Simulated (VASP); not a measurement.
HfN: transverse stress against strain

HfN (rock salt, Fm-3m, 11.107 Å³/atom and stress up to 0.10 GPa in the relaxed cell, cube axes along x, y and z) under an equal strain ε along x and y, with z held. LDA in VASP (plane waves, PAW), 600 eV, 18×18×18 Γ-centred mesh, Methfessel-Paxton smearing 0.10 eV; ions are relaxed, or left where forces stay under 0.02 eV/Å, within the symmetry of each cell. Stress is positive for a compressed cell.

Here s stands for strain and y for stress zz.

```csv
strain (%),stress zz (GPa)
-1.50,3.69
-1.00,2.36
-0.50,1.12
0.00,-0.10
0.50,-1.33
1.00,-2.58
1.50,-3.83
3.00,?
```

Taking a straight line for y over the 7 complete rows: Means: s 0, y -0.096. About the means, the sum of products is -17.445 and the sum of squares of s is 7.0000; the slope is their ratio. Least squares gives y = -0.096 - 2.4921·s. Residuals (row less fit): 0.048, -0.036, -0.030, -0.004, 0.012, 0.008, 0.004; standard error 0.031 (degrees of freedom: 5). The slope gives the elastic constant 2C12 = about 250 GPa.

Question: Predict the withheld y at s = 3.00 from the fit, and compare with the calculation.

Answer: y = -0.096 - 2.4921 × 3.0 = -7.572 GPa. The calculation gives -7.10 GPa, 0.472 GPa above the prediction (4.4 % of the range of y, this row included). The row lies outside the fitted rows, so this is an extrapolation. From the scatter of the fitted rows alone, a prediction at this place has a standard error of 0.048 GPa, so the miss is 9.8 times that.

A polynomial of degree 2 through the 12 other runs of the series gives -7.29 there, so a smooth quadratic term accounts for more than half of the miss, but not for all of it; these runs alone don't show where the rest comes from. In a metal these values are sensitive to mesh and smearing; energies are taken to zero smearing, stresses follow the free energy. For HfN: the electron count is odd and the run is not spin-polarised, which forces a metal. Rows are the converged runs of the series near zero and its far end; series whose fitted rows scatter by over a few per cent of the range, as at a crossing or softening among them, aren't shown in this form, nor equations of state whose B0' disagrees with the runs' pressures. Most that stay on the fit to the last digits aren't either.
